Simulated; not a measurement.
Mg, pressure series

The reference is Mg in the hcp (Mg type) structure (space group P6_3/mmc, No. 194; a = 3.1667 Å, c = 5.1890 Å).

Cell and atoms are relaxed at each pressure.

Method: plane-wave PAW DFT at the PBEsol level (unnamed code 420 eV, 17×17×9 k-mesh), no spin-orbit coupling. The cell's shape is not converged with the k-mesh: at zero pressure a 12×12×7 mesh gives a = 3.191 Å and c = 5.102 Å, at nearly the same volume. Only volumes and enthalpies are therefore compared.

Notes on the quantities. enthalpy: H = E + PV relative to the base's energy.

```tsv
case	volume per atom	enthalpy
base	22.53 Å³	–
pressure −2 GPa	23.94 Å³	-0.29 eV/atom
pressure −1 GPa	23.18 Å³	-0.14 eV/atom
pressure 0.9 GPa	22.02 Å³	+0.13 eV/atom
pressure 2.1 GPa	21.41 Å³	+0.29 eV/atom
pressure 4.5 GPa	20.40 Å³	+0.60 eV/atom
pressure 9 GPa	___	+1.15 eV/atom
pressure 15 GPa	17.58 Å³	+1.84 eV/atom
pressure 22.5 GPa	16.32 Å³	+2.63 eV/atom
pressure 30 GPa	15.37 Å³	+3.37 eV/atom
```

**Question.** Fill in the withheld entry from the trend.

**Answer.** 
- pressure 9 GPa, volume per atom: 18.97 Å³

Load acts through the strain it causes; cell and atoms are relaxed under it. No phonon test of stability was made. No other phases were tried under pressure.
